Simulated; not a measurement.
## Worked example: self-consistent single point of Y₂CN₂O₂ (P-3m1, 7 atoms in the cell) in the unnamed code

Level of theory: PBEsol, PAW files made with PBE (plane waves; the unnamed code).

The input file:

Unnamed-code input:
```yaml
# Y2C(NO)2
crystal:
  lattice:
    - [3.66939800, 0.00000000, 0.00000000]
    - [-1.83469900, 3.17779200, 0.00000000]
    - [0.00000000, 0.00000000, 8.10350900]
  atoms:
    - { symbol: Y, position: [0.33333300, 0.66666700, 0.67752000] }
    - { symbol: Y, position: [0.66666700, 0.33333300, 0.32248000] }
    - { symbol: C, position: [0.00000000, 0.00000000, 0.00000000] }
    - { symbol: N, position: [0.00000000, 0.00000000, 0.15015000] }
    - { symbol: N, position: [0.00000000, 0.00000000, 0.84985000] }
    - { symbol: O, position: [0.33333300, 0.66666700, 0.39666000] }
    - { symbol: O, position: [0.66666700, 0.33333300, 0.60334000] }
basis:
  ecutwfc: 420.0
kpoints:
  mp_grid: { grid: [7, 7, 3] }
hamiltonian:
  xc: pbesol
  pseudopotentials: { paw: { folder: ./paw }, kind: paw }
scf:
  occupations: { method: fixed }
output:
  forces: true
  eigenvalues: true
  stress: true
```

The program printed (abridged):

```
WARN the atoms were moved onto the symmetric positions of the space group found under crystal.symmetry.tolerance 1.0e-5 (fractional …
WARN dft: RAYON_NUM_THREADS=1 ignored (pool sized by the plan → 1); use --threads N
Pseudopotentials: kind: paw
Pseudopotential: Y, paw, valence charge 11
Pseudopotential: C, paw, valence charge 4
Pseudopotential: N, paw, valence charge 5
Pseudopotential: O, paw, valence charge 6
Crystal: 7 atoms, lattice volume = 94.492 Å³
Basis set: ecut = 420 eV, 1815 PW (Γ), exchange–correlation on 50×50×120 points (8 copies of the dense FFT grid, shifted against one another)
Bands: 31, of which v1, the nominal top of the filled ones, is band 24 counted from 1 (23 counted from 0)
Symmetry: 12 space group operations
Space group: P-3m1 (ITA 164), of the structure as read, at distance tolerance 4.6e-5 Å
k-points: 20 of 147
PAW frozen core: Y, regenerated for the run's functional, and the local potential with it
PAW frozen core: C, regenerated for the run's functional, and the local potential with it
PAW frozen core: N, regenerated for the run's functional, and the local potential with it
PAW frozen core: O, regenerated for the run's functional, and the local potential with it
Initial density: superposition of atomic densities (chi_scale 0.1, normalization cell, long waves kept (reshape's long-wave potential 0.11 eV rms))
Initial wavefunctions: pseudopotential atomic-orbital guess
Eigensolver: davidson
Functional: x = pbesol(κ = 0.804, μ = 0.12345679012345678), c = pbesol(β = 0.046)
SCF iter   1: F=—  HF=-9728.397207 eV  |F-HF|=—  |Δ(HF+E_count)|=         —  Δρ=7.93e-2  dr2=7.62e0  ethr=3.10e-3  ⟨swp⟩=4.2  Hψ=2128  notcnv=0  defer=77
all-band conjugate gradients solve this SCF's bands
preconditioner: auto → Resta (q_TF=auto, 2.437 Å⁻¹)
SCF iter   2: F=—  HF=-9726.570567 eV  |F-HF|=—  |Δ(HF+E_count)|=    1.83e0  Δρ=3.80e-2  dr2=1.49e0  ethr=3.10e-3  ⟨swp⟩=2.5  Hψ=1200  notcnv=0  defer=71
SCF iter   3: F=—  HF=-9726.181129 eV  |F-HF|=—  |Δ(HF+E_count)|=   3.89e-1  Δρ=1.44e-2  dr2=3.72e-1  ethr=3.10e-3  ⟨swp⟩=2.3  Hψ=1003  notcnv=0  defer=81
SCF iter   4: F=—  HF=-9726.095319 eV  |F-HF|=—  |Δ(HF+E_count)|=   8.58e-2  Δρ=4.36e-3  dr2=1.74e-2  ethr=7.76e-4  ⟨swp⟩=2.6  Hψ=1131  notcnv=0  defer=89
SCF iter   5: F=—  HF=-9726.105167 eV  |F-HF|=—  |Δ(HF+E_count)|=   9.85e-3  Δρ=2.01e-3  dr2=3.17e-3  ethr=3.62e-5  ⟨swp⟩=2.5  Hψ=892  notcnv=0  defer=100
SCF iter   6: F=—  HF=-9726.105361 eV  |F-HF|=—  |Δ(HF+E_count)|=   1.94e-4  Δρ=8.22e-4  dr2=5.86e-4  ethr=6.60e-6  ⟨swp⟩=2.0  Hψ=905  notcnv=0  defer=100
SCF iter   7: F=—  HF=-9726.105636 eV  |F-HF|=—  |Δ(HF+E_count)|=   2.75e-4  Δρ=1.96e-4  dr2=3.57e-5  ethr=1.22e-6  ⟨swp⟩=2.0  Hψ=838  notcnv=0  defer=94
SCF iter   8: F=—  HF=-9726.105657 eV  |F-HF|=—  |Δ(HF+E_count)|=   2.13e-5  Δρ=3.51e-5  dr2=1.24e-6  ethr=7.44e-8  ⟨swp⟩=2.0  Hψ=949  notcnv=0  defer=72
SCF iter   9: F=-9726.105661 eV  HF=-9726.105661 eV  |F-HF|=4.59e-8  |Δ(HF+E_count)|=   3.79e-6  Δρ=9.28e-6  dr2=9.33e-8  ethr=2.08e-10  ⟨swp⟩=11.2  Hψ=3643  notcnv=0
SCF 1 converged in 9 iterations: F = -9726.105661 eV  dr2 = 9.33e-8
SCF converged after 9 iterations
Free energy (F): -9726.105661 eV
Harris-Foulkes:  -9726.105661 eV  (|F-HF|=4.59e-8)
Internal energy: -9726.105661 eV  (E = F + TS)
E sigma→0 (E₀):  -9726.105661 eV
Fermi energy:    7.542187 eV
--- Per-component energies (eV) ---
  E_band       = -233.497309
  E_kinetic    = 1320.202007
  E_local      = -2780.430106  (includes V_loc(G=0)·N_el)
  E_nonlocal   = 255.738761
  E_hartree    = 993.739219
  E_xc         = -663.061187
  E_vxc        = -802.329903  (∫ρ·V_xc dr)
  E_paw        = -6184.422323  (= ΣΔE_a)
  E_vpaw       = -214.156518  (= ΣTr[D̂ρ^β])
  E_aug_tail   = 0.003372  (compensation charges beyond the density's cutoff)
  E_ewald      = -2668.320824
  E_core_change = 0.445421  (= ΣΔE_core)
  E_smearing   = -0.000000  (= −TS)
  E_closure    = -0.000000  (closes the sum)
  Σ components = -9726.105661   (vs F -9726.105661, Δ=0.00e0)
--- Forces (eV/Å), atoms counted from 1 ---
  atom   1  Y     -0.00000000    -0.00000000     0.05405662
  atom   2  Y     -0.00000000     0.00000000    -0.05405662
  atom   3  C      0.00000000     0.00000000     0.00000000
  atom   4  N      0.00000000    -0.00000000     1.31827662
  atom   5  N     -0.00000000     0.00000000    -1.31827662
  atom   6  O     -0.00000000    -0.00000000     0.02874214
  atom   7  O      0.00000000     0.00000000    -0.02874214
  max |Σ_I F_I| component: 7.40e-17 eV/Å
--- Stress (GPa, compression-positive) ---
        1.311538       0.000000       0.000000
       -0.000000       1.311538       0.000000
        0.000000      -0.000000       6.243807
  P = ⅓ Tr σ = 2.9556 GPa (29.556 kbar)
  The stress holds the Pulay correction. Without it, at fixed plane waves, as pw.x and ABINIT print it: P = 2.6453 GPa
--- Band table (eV; the first three rows and the last of 20) ---
  k-point 0: bands = ["-32.3705", "-32.3147", "-13.2720", "-12.3906", "-12.3169", "-12.3169", "-12.2404", "-12.2404", "-10.0232", "-8.5533", "-8.2042", "-7.8633", "2.0055", "2.9140", "3.4797", "3.4797", "4.3393", "4.3393", "4.6749", "5.2936", [...]
  k-point 1: bands = ["-32.3704", "-32.3147", "-13.2573", "-12.4250", "-12.3170", "-12.3170", "-12.2403", "-12.2403", "-9.9266", "-8.5770", "-8.4550", "-7.6602", "1.9638", "2.9175", "3.3980", "3.3980", "4.6197", "4.6197", "4.7623", "5.0874", [...]
  k-point 2: bands = ["-32.3584", "-32.3075", "-13.2692", "-12.5953", "-12.4142", "-12.3492", "-12.3472", "-12.2617", "-9.9318", "-8.3113", "-8.0808", "-7.8850", "1.9534", "2.7398", "3.3055", "3.4725", "4.4612", "4.5503", "4.7969", "5.4631", [...]
  k-point 19: bands = ["-32.2918", "-32.2814", "-13.4491", "-13.3835", "-12.7190", "-12.5866", "-12.4431", "-12.3846", "-9.7611", "-7.8593", "-7.5232", "-7.5060", "2.1707", "2.5668", "2.8982", "3.1795", "4.5346", "4.8567", "5.0899", "5.6730", [...]
```

The run converged in 9 iterations.

The starting cell comes from a database of computed structures (which also holds hypothetical and non-ambient phases and stackings), without a prior relaxation at this level. Its lattice was rescaled by a random factor within 2.5 % of one. Forces in this geometry exceed 1 eV/Å. The unnamed code's pressure includes its estimate of the finite-basis (Pulay) stress.
